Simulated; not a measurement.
## A computed series for Sr3BiN: response to strain

Consider Sr₃BiN in the anti-perovskite structure (space group Pm-3m, No. 221; a = 5.250 Å; a cell from a computed database, its experimental status unchecked). Axes: x, y, z lie along the cube axes.

Strains are applied to the cell and any free atomic positions relax; under biaxial strain the out-of-plane vector relaxes too.

Levels (PAW, earlier PAW set): PBE (420 eV, spin-orbit coupling left out); r2SCAN (500 eV, no spin-orbit coupling).

The base cell above is that of PBE; each level relaxes its own structures.

Notes on the quantities. energy relative to the base: free energy F.

```csv
case,"energy relative to the base, PBE","energy relative to the base, r2SCAN"
"biaxial strain +0.14 %, plane normal [001], relaxed out of plane",0.0 meV/atom,0.0 meV/atom
"biaxial strain −3.05 %, plane normal [111], relaxed out of plane",+19 meV/atom,+20 meV/atom
isotropic strain −3.34 %,+44 meV/atom,+47 meV/atom
isotropic strain −2.35 %,+21 meV/atom,+23 meV/atom
isotropic strain +1.59 %,+8.4 meV/atom,+9.2 meV/atom
uniaxial strain ε_zz = −2.80 %,+7.1 meV/atom,+7.7 meV/atom
tensor shear ε_xz = +0.45 %,+0.3 meV/atom,+0.3 meV/atom
"strain tensor (xx, yy, zz, yz, xz, xy) = (+0.59, +0.80, +0.48, −0.95, −0.38, +0.13) %",+2.7 meV/atom,+2.9 meV/atom
```

The two levels differ by at most about 3.5 meV/atom. They put the cases in the same order.

No phonon test of stability was made.
